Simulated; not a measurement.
GaAs in the zinc blende type, held in plane at the (110) lattices named and relaxed along the normal at PBE; compressive side. Left out are strains over 5 %, unequal in-plane strains and gaps under 0.1 eV.

Levels used, each named beside its values: PBE (plane waves to 420 eV, PAW); HSE06 (plane waves to 420 eV, PAW). Geometries and values that name no level are of the first. Scalar-relativistic, without spin–orbit coupling; with elements this heavy it can move edges by tenths of an eV. HSE06 ran on meshes of its own (5×4×5); its edges and gaps are taken over the mesh and over extra points off it, mostly where PBE has its edges.

```json
[
 {"in-plane lattice of": "Si", "in-plane strain (%)": "-4.770", "HSE06 gap (eV)": "1.02"},
 {"in-plane lattice of": "GaP", "in-plane strain (%)": "-4.160", "HSE06 gap (eV)": "1.16"},
 {"in-plane lattice of": "AlP", "in-plane strain (%)": "-4.130", "HSE06 gap (eV)": "1.16"},
 {"in-plane lattice of": "GaAs -2 %", "in-plane strain (%)": "-1.970", "HSE06 gap (eV)": "1.15"},
 {"in-plane lattice of": "BeTe", "in-plane strain (%)": "-1.420", "HSE06 gap (eV)": "1.11"},
 {"in-plane lattice of": "AlAs", "in-plane strain (%)": "-0.2800", "HSE06 gap (eV)": "1.03"}
]
```

Q: Does y = a + b x describe these rows, with x the second column and y the third?

A: Poorly. Fitted to all rows but the one at x = -1.970, it gives a = 1.064 and b = -0.0108 and misses them by 0.058 (root mean square), 41 % of their range.
